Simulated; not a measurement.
The reference is CdGeAs$_{2}$ in the chalcopyrite structure (space group I-42d, No. 122; a = 6.048 Å, c = 11.488 Å). Axes: x, y, z lie along a, b, c of the conventional cell.

Computed with PBE, without spin-orbit coupling.

Now apply this change: an isotropic linear strain of −0.75 %, atoms relaxed at fixed cell.

Question: Predict the stress tensor and what it implies for the stiffness.

Answer: Stress of the strained cell less that of the base (GPa, compression positive):
```
   1.27    0.00    0.00
   0.00    1.27    0.00
   0.00    0.00    1.22
```

Then B = −ΔP/(ΔV/V₀) with ΔV/V₀ = -0.0223 gives secant stiffness values (nonlinear terms included at this strain): B (at held cell shape, above the free-shape value) ≈ 56 GPa.

Stability against distortions was not tested.
